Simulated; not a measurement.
Consider a 32-atom cell of Ga(As,Sb) started in the zinc blende structure, site fractions As 0.125, Sb 0.875, short-range order -0.05 in the first shell of the mixed sites (0 is random, a negative value favours unlike neighbours), space group Fmm2 at the end, an ordered arrangement that its symmetry holds. Its start:

```yaml
crystal:
  lattice:
    - [-6.15789, 6.15783, 6.15789]
    - [6.15802, -6.15783, 6.15802]
    - [6.15789, 6.15783, -6.15789]
  atoms:
    - { symbol: Ga, position: [0.99939, 0.25043, 0.74977] }
    - { symbol: Ga, position: [0.00111, 0.50000, 0.50111] }
    - { symbol: Ga, position: [0.01287, 0.76388, 0.26307] }
    - { symbol: Ga, position: [0.25068, 0.00000, 0.73679] }
    - { symbol: Ga, position: [0.00025, 0.00000, 0.00025] }
    - { symbol: Ga, position: [0.24899, 0.23612, 0.49919] }
    - { symbol: Ga, position: [0.25059, 0.49901, 0.25059] }
    - { symbol: Ga, position: [0.49934, 0.74957, 0.74896] }
    - { symbol: Ga, position: [0.26307, 0.76388, 0.01287] }
    - { symbol: Ga, position: [0.48740, 0.00000, 0.48740] }
    - { symbol: Ga, position: [0.49919, 0.23612, 0.24899] }
    - { symbol: Ga, position: [0.75157, 0.50099, 0.75157] }
    - { symbol: Ga, position: [0.50111, 0.50000, 0.00111] }
    - { symbol: Ga, position: [0.74896, 0.74957, 0.49934] }
    - { symbol: Ga, position: [0.73679, 0.00000, 0.25068] }
    - { symbol: Ga, position: [0.74977, 0.25043, 0.99939] }
    - { symbol: Sb, position: [0.25107, 0.50444, 0.00103] }
    - { symbol: Sb, position: [0.25098, 0.75437, 0.75306] }
    - { symbol: As, position: [0.25259, 0.00000, 0.49934] }
    - { symbol: Sb, position: [0.49661, 0.24563, 0.99869] }
    - { symbol: Sb, position: [0.25324, 0.24788, 0.25324] }
    - { symbol: Sb, position: [0.49658, 0.49556, 0.74662] }
    - { symbol: Sb, position: [0.49882, 0.75619, 0.49882] }
    - { symbol: Sb, position: [0.74894, 0.00000, 0.00336] }
    - { symbol: As, position: [0.49934, 0.00000, 0.25259] }
    - { symbol: Sb, position: [0.74263, 0.24381, 0.74263] }
    - { symbol: Sb, position: [0.74662, 0.49556, 0.49658] }
    - { symbol: Sb, position: [0.00536, 0.75212, 0.00536] }
    - { symbol: Sb, position: [0.75306, 0.75437, 0.25098] }
    - { symbol: Sb, position: [0.00336, 0.00000, 0.74894] }
    - { symbol: Sb, position: [0.99869, 0.24563, 0.49661] }
    - { symbol: Sb, position: [0.00103, 0.50444, 0.25107] }
```

The mixing enthalpy is taken against the end members in the zinc blende type, relaxed in the same cell and mesh.

All values below come from PBE (plane waves to 420 eV, PAW). Scalar-relativistic, without spin–orbit coupling; with elements this heavy it can move edges by tenths of an eV. Its k-point mesh 3×3×3, Fermi–Dirac width 0.01 eV.

```
end member  weight  volume per atom (Å³)  PBE gap (eV)
----------  ------  --------------------  ------------
GaAs         0.125                 23.70          0.16
GaSb         0.875                 30.08          0.00
```

### Question
Predict the alloy's volume, bond lengths, mixing enthalpy and gap.

### Answer
volume per atom: 29.18 Å³
Ga–Sb bonds: 2.686 Å on average, from 2.665 to 2.707 (56)
As–Ga bonds: 2.537 Å on average, from 2.527 to 2.553 (8)
mixing enthalpy per site of the mixed sublattice: 17 meV
departure of the mean lattice parameter from Vegard's line: under 0.15 %, inside the noise of the relaxations
PBE gap over the mesh and listed points off it: closed or nearly so
